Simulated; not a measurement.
End structure of the (101) surface of TiAl3 in its 1x1 cell (cut with top plane Ti, bottom plane Al), outermost plane spacing 0.88 Å in the ideal cut:

```yaml
crystal:
  lattice:
    - [3.84619, 0.00000, 0.00000]
    - [1.92309, 4.71930, 0.00000]
    - [0.00000, 0.00000, 26.00000]
  atoms:
    - { symbol: Al, position: [0.28729, 0.42539, 0.31811] }
    - { symbol: Al, position: [0.57045, 0.85904, 0.34209] }
    - { symbol: Al, position: [0.87348, 0.25311, 0.38349] }
    - { symbol: Ti, position: [0.16558, 0.66890, 0.41596] }
    - { symbol: Al, position: [0.46082, 0.07835, 0.44835] }
    - { symbol: Al, position: [0.75082, 0.49836, 0.48320] }
    - { symbol: Al, position: [0.04269, 0.91468, 0.51733] }
    - { symbol: Ti, position: [0.33452, 0.33096, 0.55099] }
    - { symbol: Al, position: [0.62614, 0.74770, 0.58519] }
    - { symbol: Al, position: [0.91039, 0.17918, 0.61957] }
    - { symbol: Al, position: [0.21188, 0.57622, 0.65537] }
    - { symbol: Ti, position: [0.50396, 0.99205, 0.68036] }
```

Set-up: 12 atoms, Al9Ti3, 9.7 Å thick at the start (thin: gaps and levels are the slab's own); mesh 11x8x1; 0.1 eV smearing; dipole correction on; single point; on the structure that PBE left under its start's symmetry; no spin, no spin-orbit, no U.

Estimate the surface energy (mean of two unlike faces) that r2SCAN, at the PBE geometry run with an electronic-structure code returns for this input.

2.35 J/m^2

Predict the work function of the top face from r2SCAN, at the PBE geometry.

3.07 eV
